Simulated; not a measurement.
BaF2: thickness series

The reference is BaF₂ in the fluorite structure (space group Fm-3m, No. 225; a = 6.2464 Å). Axes: x, y, z lie along the cube axes.

Free-standing slabs (3 atom(s) a layer) normal to [111] with 15 Å of vacuum; in-plane cell held at bulk.

Computed with PBE/PAW, no spin-orbit coupling.

Notes on the quantities. excess energy per area of both faces: slab less bulk energy over the cell's area: twice a surface energy.

```csv
change,excess energy per area of both faces,gap character,shortest interatomic distance
base,–,–,2.705 Å
1 layer,–,direct at Γ,2.687 Å
2 layers,___,___,___
3 layers,0.55 J/m²,"indirect, K–Γ (50 % along) → Γ",2.665 Å
4 layers,0.55 J/m²,"indirect, K–Γ (37 % along) → Γ",2.661 Å
5 layers,0.55 J/m²,"indirect, K–Γ (37 % along) → Γ",2.664 Å
6 layers,0.55 J/m²,"indirect, K–Γ (50 % along) → Γ",2.662 Å
```

Problem. Complete the table.

Solution. 
- 2 layers, excess energy per area of both faces: 0.54 J/m²
- 2 layers, gap character: indirect, K–Γ (58 % along) → Γ
- 2 layers, shortest interatomic distance: 2.626 Å

Slab and bulk use different k-meshes, which limits the precision of the excess energy. No phonon test of stability was made. k-point labels follow each cell's own Brillouin zone.
